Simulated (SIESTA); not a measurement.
## Sensitivity of a calculation on Rb₂PtCl₆ (Fm-3m, 9 atoms in the cell) to its settings

```xyz
9
Lattice="0.0000 4.9873 4.9873 4.9873 0.0000 4.9873 4.9873 4.9873 0.0000" Properties=species:S:1:pos:R:3 pbc="T T T"
Rb     2.4937     2.4937     2.4937
Rb     7.4810     7.4810     7.4810
Pt     0.0000     0.0000     0.0000
Cl     4.9873     7.6392     4.9873
Cl     4.9873     2.3355     4.9873
Cl     2.3355     4.9873     4.9873
Cl     7.6392     4.9873     4.9873
Cl     4.9873     4.9873     7.6392
Cl     4.9873     4.9873     2.3355
```

Base run A: GGA PBEsol, numerical atomic orbitals DZP, PseudoDojo PBEsol standard norm-conserving potentials (rewritten from UPF to PSML) (SIESTA), self-consistent single point.

Its settings: XC.functional = GGA; XC.authors = PBEsol; potentials = PseudoDojo PBEsol standard; PAO.BasisSize = DZP; PAO.EnergyShift = 0.01 Ry; MeshCutoff = 350 Ry; kgrid.MonkhorstPack = 3 3 3; OccupationFunction = FD; ElectronicTemperature = 10 K; MaxSCFIterations = 150; SCF.Mixer.Method = Pulay; SCF.Mixer.Weight = 0.25; SCF.Mixer.History = 8; SCF.DM.Tolerance = 1.0E-05.

The starting cell comes from a database of computed structures (which also holds hypothetical and non-ambient phases and stackings), without a prior relaxation at this level. Spin-orbit coupling is off. Values carry the incompleteness of an atom-centred basis. The basis of the alkali or alkaline-earth atoms may lack their empty d shell, which can raise the gap. Another mesh or the band path of this cell gives a smaller gap, so this value is not converged in the mesh.

ΔF is the free energy per atom less that of run A. A dash stands where there is no value to compare (another energy zero or no entropy term, no result, no spin, no clean gap, or a mesh too coarse for one). 

Runs C sample the zone with one or two k-points, far too few for so small a cell.

Runs:
- B: 1 x 2 x 1 supercell, mesh divided and rounded up; kgrid.MonkhorstPack: 3 3 3 → 3 2 3
- C: kgrid.MonkhorstPack: 3 3 3 → 1 1 1 shifted by 0.5 0.5 0.5
- D: MeshCutoff: 350 Ry → 402 Ry (both are rounded up to the same real-space grid, of 432 Ry, so this run repeats A and doesn't test convergence in the cutoff)
- E: kgrid.MonkhorstPack: 3 3 3 → 6 6 6
- F: PAO.Polarization.NonPerturbative: default → true
- G: MaxSCFIterations: 150 → 300; SCF.Mixer.Weight: 0.25 → 0.5

```json
[
 {"run": "A", "ΔF (meV/atom)": "0.00", "pressure (GPa)": "-1.11", "largest force (eV/Å)": "0.077", "gap on the mesh (eV)": "2.042", "k-points": "14", "valence electrons": "78"},
 {"run": "B", "ΔF (meV/atom)": "-0.47", "pressure (GPa)": "-1.12", "largest force (eV/Å)": "0.078", "gap on the mesh (eV)": "1.950", "k-points": "11", "valence electrons": "156"},
 {"run": "C", "ΔF (meV/atom)": "-15.8", "pressure (GPa)": "-1.36", "largest force (eV/Å)": "0.213", "gap on the mesh (eV)": "–", "k-points": "1", "valence electrons": "78"},
 {"run": "D", "ΔF (meV/atom)": "0.00", "pressure (GPa)": "-1.11", "largest force (eV/Å)": "0.077", "gap on the mesh (eV)": "2.042", "k-points": "14", "valence electrons": "78"},
 {"run": "E", "ΔF (meV/atom)": "-0.76", "pressure (GPa)": "-1.13", "largest force (eV/Å)": "0.079", "gap on the mesh (eV)": "1.767", "k-points": "132", "valence electrons": "78"},
 {"run": "F", "ΔF (meV/atom)": "-22.5", "pressure (GPa)": "-0.94", "largest force (eV/Å)": "0.251", "gap on the mesh (eV)": "2.011", "k-points": "14", "valence electrons": "78"},
 {"run": "G", "ΔF (meV/atom)": "0.00", "pressure (GPa)": "-1.11", "largest force (eV/Å)": "0.077", "gap on the mesh (eV)": "2.042", "k-points": "14", "valence electrons": "78"}
]
```

Run D against A: The free energy is nearly the same (within 1 meV/atom), the pressure stays at -1.11 GPa, the largest force stays at 0.077 eV/Å and the gap on the mesh stays at 2.042 eV.

Run B against A: The free energy is nearly the same (within 1 meV/atom), the pressure hardly changes (-1.11 to -1.12 GPa), the largest force moves little (0.077 to 0.078 eV/Å) and the gap on the mesh goes from 2.042 to 1.950 eV.

Run C against A: The free energy goes down by 15.8 meV/atom, the pressure goes from -1.11 to -1.36 GPa and the largest force goes from 0.077 to 0.213 eV/Å.
